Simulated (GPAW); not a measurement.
# Several settings converged on Na (Im-3m, 1 atom in the cell)

```
Na
1.0
   -2.14065     2.14065     2.14065
    2.14065    -2.14065     2.14065
    2.14065     2.14065    -2.14065
Na
1
Cartesian
  0.00000   0.00000   0.00000
```

Base method: PBE, GPAW PAW datasets PBE (gpaw-data 1.0.1) (plane waves; GPAW 25.7.0).

Base settings: mode = pw; ecut = 850 eV; xc = PBE; kpts = 6 6 6; mesh shift (steps) = 0 0 0; occupations.name = fermi-dirac; occupations.width = 0.1 eV; nbands = -9; symmetry.symmorphic = false; symmetry.tolerance = 0.0005.

**The width of Gaussian smearing**

In this ladder: kpts = 10 10 10; occupations.name = methfessel-paxton; occupations.order = 0.

Narrow widths need finer meshes than wide ones, so the last steps can hold mesh noise.

Only quantities that move along the ladder and can be compared are tabulated; pressure and forces are left out, as mesh noise rules them at narrow widths.

```csv
occupations.width,free energy less the last step's (meV/atom),energy extrapolated to zero width less the last step's (meV/atom)
1 eV,-127.37,-7.42
0.5 eV,-35.42,-4.67
0.3 eV,-14.34,-2.81
0.2 eV,-7.12,-2.04
0.1 eV,-2.03,-0.91
0.05 eV,0.00,0.00
```

Widest occupations.width that holds the free energy within 5 meV/atom of the last step, with all finer ones: 0.1 eV; the step before is off by 7.1 meV/atom.

Widest occupations.width that holds the energy extrapolated to zero width within 1 meV/atom: not settled: the last two steps still differ by 0.91 meV/atom, over half the tolerance, so the ladder does not show it.

The extrapolation to zero width removes most of the smearing's effect on the energy.

**The width of cold smearing**

In this ladder: kpts = 10 10 10; occupations.name = marzari-vanderbilt.

Narrow widths need finer meshes than wide ones, so the last steps can hold mesh noise.

Only quantities that move along the ladder and can be compared are tabulated; pressure and forces are left out, as mesh noise rules them at narrow widths.

```tsv
occupations.width	free energy less the last step's (meV/atom)
1 eV	-17.87
0.5 eV	-6.31
0.3 eV	-3.15
0.2 eV	-2.10
0.1 eV	-0.95
0.05 eV	0.00
```

State of the free energy at the end of the ladder: still drifting one way, by 2.1 meV/atom over the last two steps, so the last step is no safe reference.

**The setting conv density**

Moved along: convergence.energy, convergence.eigenstates.

The mesh stays at the base's, so the ladder's end is converged at best in this setting alone.

Only quantities that move along the ladder and can be compared are tabulated.

| convergence.density | free energy less the last step's (meV/atom) | pressure (GPa) |
|---|---|---|
| 0.01 e/electron | -2.83 | -0.70 |
| 0.001 e/electron | -0.01 | -0.35 |
| 0.0001 e/electron | 0.00 | -0.30 |
| 1e-06 e/electron | 0.00 | -0.30 |
| 1e-07 e/electron | 0.00 | -0.30 |

Coarsest convergence.density that holds the pressure within 0.2 GPa of the last step, with all finer ones: 0.001 e/electron; the step before is off by 0.39 GPa.

Coarsest convergence.density that holds the free energy within 1 meV/atom of the last step, with all finer ones: 0.001 e/electron; the step before is off by 2.8 meV/atom.

On the base run: the starting cell has typed, rounded lattice constants, without a prior relaxation at this level. Its lattice was rescaled by up to half a per cent.

Left out of this page: 4 runs of the series outside the window shown, repeating another row's setting, or not comparable.
